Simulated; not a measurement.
**Relaxation of the atoms of ZnGeN₂ (Pna2_1, 16 atoms in the cell) at several settings**

```
CELL_PARAMETERS angstrom
      5.45280     0.00000     0.00000
      0.00000     6.43529     0.00000
      0.00000     0.00000     5.19332
ATOMIC_POSITIONS crystal
  Zn 0.58333 0.87544 0.99931
  Zn 0.41667 0.12456 0.49931
  Zn 0.91667 0.37544 0.49931
  Zn 0.08333 0.62456 0.99931
  Ge 0.07680 0.12541 0.00026
  Ge 0.92320 0.87459 0.50026
  Ge 0.42320 0.62541 0.50026
  Ge 0.57680 0.37459 0.00026
  N  0.59769 0.85963 0.39243
  N  0.40231 0.14037 0.89243
  N  0.90231 0.35963 0.89243
  N  0.09769 0.64037 0.39243
  N  0.56613 0.39008 0.35900
  N  0.43387 0.60992 0.85900
  N  0.93387 0.89008 0.85900
  N  0.06613 0.10992 0.35900
```

Base: PBEsol, default PAW files made with PBE. Its settings: kpoints.mp_grid.grid = 4 3 4; hamiltonian.xc = pbesol; hamiltonian.pseudopotentials = {kind: paw} (the program's default PAW files); scf.occupations.method = fixed. Starting volume 11.39 Å³ per atom.

Each line gives the change from the base single point and the result:

- atoms moved at random; relax: default → atoms; relax.f_tol: default → 0.03 eV/Å: pressure -1.16 GPa; largest force (vector length) 0.003 eV/Å; relaxation steps 4; free energy against the base single point -0.6 meV/atom.
- atoms moved at random; relax: default → atoms; relax.f_tol: default → 0.1 eV/Å: pressure -1.16 GPa; largest force (vector length) 0.077 eV/Å; relaxation steps 4; free energy against the base single point -0.5 meV/atom.
- atoms moved at random; relax: default → atoms; relax.f_tol: default → 0.005 eV/Å: pressure -1.16 GPa; largest force (vector length) 0.003 eV/Å; relaxation steps 5; free energy against the base single point -0.6 meV/atom.

The starting cell comes from a database of computed structures (which also holds hypothetical and non-ambient phases and stackings), without a prior relaxation at this level. The program's pressure includes its estimate of the finite-basis (Pulay) stress.

Keys are those of the program.
